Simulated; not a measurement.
Starting structure for H on the 1x1 (100) surface of fcc Cu, one in a 1x1 cell, started at the site 'hollow Cu-Cu-Cu-Cu over Cu at depth 1.8 Å'.

```xyz
5
Lattice="2.5668 0.0000 0.0000 0.0000 2.5668 0.0000 0.0000 0.0000 24.5000" Properties=species:S:1:pos:R:3 pbc="T T T"
Cu     1.2834     1.2834     9.5761
Cu     0.0000     0.0000    11.3366
Cu     1.2834     1.2834    13.1634
Cu     0.0000     0.0000    14.9239
H      1.2834     1.2834    15.7039
```

Calculation: PBE (plane waves to 420 eV, PAW).

Set-up: 5 atoms, 5.3 Å thick at the start under the adsorbate (thin: gaps and levels are the slab's own); mesh 12x12x1; 0.1 eV smearing; dipole correction on; 2 atoms held, the rest relaxed; symmetry of the start imposed; no spin, no spin-orbit, no U, no dispersion correction. Held atoms (counted from 1): 1, 2.

Problem. Which atoms move most when this structure relaxes, how far, and what energy is gained?

Solution. the energy falls by 0.13 eV. At the end it is bonded to 4 Cu. In PBE it is, or lies within 0.03 eV of, the lowest of the starts that converged. Moves over a fifth of the largest (Å, atoms counted from 1):

```json
[
 {"atom": "H5", "Δx": "0.00", "Δy": "0.00", "Δz": "-0.17"},
 {"atom": "Cu4", "Δx": "0.00", "Δy": "0.00", "Δz": "0.16"}
]
```

Path of the relaxation:

| step | E − E_final (eV) | largest force component (eV/Å) |
|---|---|---|
| 1 | 0.131 | 1.072 |
| 2 | 0.030 | 0.501 |
| 3 | 0.002 | 0.120 |
| 4 | 0.000 | 0.010 |
